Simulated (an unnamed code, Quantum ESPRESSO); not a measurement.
An unnamed-code input for a self-consistent single point of LiCd3 (P6_3/mmc, 8 atoms in the cell) (DFT, PBEsol, plane waves, PAW files made with PBE):

Unnamed-code input:
```yaml
crystal:
  lattice:
    - [6.053917, 0.000000, 0.000000]
    - [-3.026958, 5.242846, 0.000000]
    - [0.000000, 0.000000, 4.804627]
  atoms:
    - { symbol: Li, position: [0.666667, 0.333333, 0.250000] }
    - { symbol: Li, position: [0.333333, 0.666667, 0.750000] }
    - { symbol: Cd, position: [0.830120, 0.169880, 0.750000] }
    - { symbol: Cd, position: [0.169880, 0.830120, 0.250000] }
    - { symbol: Cd, position: [0.660240, 0.830120, 0.250000] }
    - { symbol: Cd, position: [0.339760, 0.169880, 0.750000] }
    - { symbol: Cd, position: [0.830120, 0.660240, 0.750000] }
    - { symbol: Cd, position: [0.169880, 0.339760, 0.250000] }
basis:
  ecutwfc: 420.0
kpoints:
  mp_grid:
    grid: [5, 5, 5]
hamiltonian:
  xc: pbesol
  pseudopotentials:
    paw: { folder: ./paw }
    kind: paw
scf:
  occupations:
    method: gaussian
    width: 0.1
output:
  forces: true
  eigenvalues: true
  stress: true
```

### Question
Give the Quantum ESPRESSO input for the same structure, mesh, smearing and functional.

### Answer
This is the input that was run; spellings and numerical settings could be chosen otherwise.

```fortran
&control
    calculation = 'scf'
    prefix = 'scf'
    outdir = './tmp/'
    pseudo_dir = './'
    tprnfor = .true.
    tstress = .true.
/
&system
    ibrav = 0
    nat = 8
    ntyp = 2
    ecutwfc = 45
    ecutrho = 360
    occupations = 'smearing'
    smearing = 'gaussian'
    degauss = 0.0073499
    input_dft = 'pbesol'
/
&electrons
    conv_thr = 1.0d-9
    mixing_beta = 0.3
/
ATOMIC_SPECIES
Li     6.9400  li_pbe_v1.4.uspp.F.UPF
Cd   112.4140  Cd.pbe-dn-rrkjus_psl.0.3.1.UPF
ATOMIC_POSITIONS bohr
Li    5.720122602    3.302514324    2.269857290
Li    0.000000000    6.605028649    6.809571871
Cd    8.525041922    1.683093400    6.809571871
Cd   -2.804919319    8.224449572    2.269857290
Cd    2.804919319    8.224449572    2.269857290
Cd    2.915203283    1.683093400    6.809571871
Cd    5.720122602    6.541356172    6.809571871
Cd    0.000000000    3.366186800    2.269857290
K_POINTS automatic
5 5 5  0 0 0
CELL_PARAMETERS angstrom
   6.053917049     0.000000000     0.000000000
  -3.026958525     5.242845957     0.000000000
   0.000000000     0.000000000     4.804627000
```

Basis, cutoffs, solver keys and any potentials are the target program's own. This input uses DFT, PBEsol, plane waves, SSSP 1.1.2 efficiency (PBE) pseudopotentials.

The starting cell comes from a database of computed structures (which also holds hypothetical and non-ambient phases and stackings), without a prior relaxation at this level. Its lattice was rescaled by a random factor within 2.5 % of one.
